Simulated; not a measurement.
Take FeSi (space group P2_13, No. 198; a = 4.431 Å; ferromagnetic) as the base.

Structures relaxed with r2SCAN (plane waves to 500 eV, PAW, scalar-relativistic without spin-orbit coupling).

Base:

Simulated powder pattern, Mo Kα, λ = 0.71073 Å (kinematic, ideal powder, no thermal factors, no anomalous dispersion; the 10 strongest lines at most, above 2 %, up to 2θ = 40°):

| 2θ (°) | I/Imax (%) | hkl |
|---|---|---|
| 13.02 | 18 | (110) |
| 15.97 | 15 | (111) |
| 18.46 | 6.1 | (200) |
| 20.66 | 100 | (210) |
| 22.66 | 52 | (211) |
| 27.84 | 4.2 | (221) |
| 30.85 | 12 | (311) |
| 33.61 | 7.0 | (302) |
| 34.92 | 30 | (312) |
| 37.42 | 8.3 | (400) |

One thing is altered: an isotropic linear strain of −2.48 %, atoms relaxed at fixed cell.

After the change:

Simulated powder pattern, Mo Kα, λ = 0.71073 Å (kinematic, ideal powder, no thermal factors, no anomalous dispersion; the 10 strongest lines at most, above 2 %, up to 2θ = 40°):

| 2θ (°) | I/Imax (%) | hkl |
|---|---|---|
| 13.36 | 17 | (110) |
| 16.38 | 15 | (111) |
| 18.93 | 7.2 | (200) |
| 21.19 | 100 | (210) |
| 23.24 | 51 | (211) |
| 28.56 | 4.9 | (221) |
| 31.65 | 11 | (311) |
| 34.49 | 6.4 | (302) |
| 35.84 | 30 | (312) |
| 38.41 | 7.9 | (400) |

The indices refer to the base's conventional cell; one index is shown for lines that coincide.

The magnetic state is the one reached from the starting moments; the real material's order can differ, and small cells can't hold many antiferromagnetic ones. Whether these cells are dynamically stable was not tested.

The program is a first-principles code.
